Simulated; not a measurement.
# Ag under a change: biaxial strain −1.12 %, plane normal [001], relaxed out of plane

The parent structure is Ag in the fcc (Cu type) structure (space group Fm-3m, No. 225; a = 4.1489 Å; relaxed with 0.1 eV smearing). Axes: x, y, z lie along the cube axes.

Now apply this change: biaxial strain −1.12 %, plane normal [001], relaxed out of plane (Cartesian); in-plane vectors clamped, the third vector and the atoms free.

Calculations: Kohn–Sham DFT with the PBE functional, run with PAW and 420 eV plane waves, no SOC, earlier PAW set. Settings: 27×27×27 k-points, 0.1 eV Fermi–Dirac smearing.

```csv
quantity,base,changed,shift
space group,Fm-3m (No. 225),I4/mmm (No. 139),–
energy relative to the base (free energy F),0 meV/atom,+1.1 meV/atom,+1.1 meV/atom
"pressure (mean of the normal stresses, compression positive)",0.0 GPa,0.6 GPa,+0.6 GPa
band gap,zero,zero,–
out-of-plane strain,–,+1.65 %,–
ratio −ε⊥/ε∥,–,1.47,–
mean in-plane stress (compression positive),–,+0.9 GPa,–
```

Final structure (turned so that z lies along the plane normal):

```xyz
1
Lattice="2.9009 0.0000 0.0000 0.0000 2.9009 0.0000 1.4504 -1.4504 2.1087" Properties=species:S:1:pos:R:3 pbc="T T T"
Ag     0.0000     0.0000     0.0000
```

Whether these cells are dynamically stable was not tested.
